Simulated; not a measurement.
Functionals compared on a constructed model of the (111) surface of fcc Ni, ferromagnetic, a pseudomorphic layer of In in the host's stacking (bottom of the slab: a bare face, its two planes held), in the program (plane waves, PAW). The structure was relaxed with PBE; the other rows are single points on it. Cutoff 420 eV.

Set-up: 7 atoms, 12.5 Å thick at the start; mesh 17x17x1; 0.1 eV smearing; dipole correction on; 2 atoms held, the rest relaxed; start symmetry kept, larger cells not searched; spin-polarised, ending with about 3.5 μB a cell; orders that need a larger cell were not tried, no spin-orbit, no U. It is one candidate, not shown to be the stable structure of the face. These notes are the PBE run's.

```json
[
 {"functional": "PBE", "work function of the top face (eV)": "3.06", "magnetic moment of the cell (μB)": "3.46", "rough cost of the single point": "–"},
 {"functional": "RPBE", "work function of the top face (eV)": "___", "magnetic moment of the cell (μB)": "3.52", "rough cost of the single point": "about 2.6 core-minutes (a rough figure)"}
]
```

**Question.** What belongs in the gaps?

**Answer.** 
- RPBE, work function of the top face (eV): 2.92

The program is a first-principles code.
